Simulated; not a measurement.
Start from YNbN$_{3}$ (space group R3c, No. 161; a = 5.631 Å, c = 14.307 Å (hexagonal axes); a hypothetical crystal, made by putting these elements on the sites of a known structure type; magnetic, with a total moment of 1.85 μB per 10-atom cell).

The values are results of PBE (PAW; 420 eV plane waves; no spin-orbit coupling), not measurements.

Before the change:

| Quantity | Value |
|---|---|
| Lattice parameter a | 5.631 Å |
| Band gap | zero |

One thing is altered: cell and atoms relaxed at a pressure of 1.5 GPa.

Q: What happens to the lattice parameter a?

A: The lattice parameter a drops by 0.010 Å (5.631 Å → 5.621 Å).

Q: What happens to the band gap?

A: The band gap remains zero.

The magnetic state is the one reached from the starting moments; other magnetic orders may lie lower, and small cells can't hold many antiferromagnetic ones. Load acts through the strain it causes; cell and atoms are relaxed under it. Whether these cells are dynamically stable was not tested.
